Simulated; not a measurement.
AlP: uniaxial stress, 1 GPa tension along z

The parent structure is AlP in the zinc blende structure (space group F-43m, No. 216; a = 5.508 Å). Axes: x, y, z lie along the cube axes.

Now apply this change: uniaxial stress, 1 GPa tension along z, with the cell and atoms free to relax against it.

Calculations: Kohn–Sham DFT with the PBE functional, run with PAW and 420 eV plane waves, no spin-orbit coupling. Γ-centred 10×10×10 mesh, Fermi–Dirac width 0.05 eV.

| quantity | base | changed | shift |
|---|---|---|---|
| volume per atom | 20.88 Å³ | 20.97 Å³ | +0.083 Å³ |
| space group | F-43m (No. 216) | I-4m2 (No. 119) | – |
| shortest interatomic distance | 2.385 Å | 2.388 Å | +0.003 Å |
| energy relative to the base (free energy F) | 0 meV/atom | +0.7 meV/atom | +0.7 meV/atom |
| band gap | 1.63 eV | 1.59 eV | -0.04 eV |
| gap character | – | indirect, Γ → X | – |
| smallest direct gap | 3.09 eV | 3.03 eV | -0.06 eV |
| electron mass | 0.81 mₑ along k, 0.25 mₑ across (at X) | 0.82 mₑ along k, 0.26 mₑ across (at X) | – |
| valence-band top at Γ (three highest levels, from the VBM) | 0.00, 0.00, 0.00 eV | 0.00, 0.00, -0.07 eV | – |
| valley order (the lowest conduction-band minima on the path, energy above the VBM, named in the base's zone) | X along ⟨100⟩ 1.63 eV; L along ⟨111⟩ 2.72 eV; Γ 3.09 eV | X along [010] 1.59 eV; X along [001] 1.67 eV; L along [111] 2.68 eV; Γ 3.03 eV | – |
| strain response (xx, yy, zz) | – | (−0.37, −0.37, +1.14) % | – |

Effective masses come from finite differences of ±0.01 Å⁻¹. Along k means along the line from Γ to the band edge. Stability under load was not tested beyond the relaxation. Labels are those of the standard path for the cell's own space group.
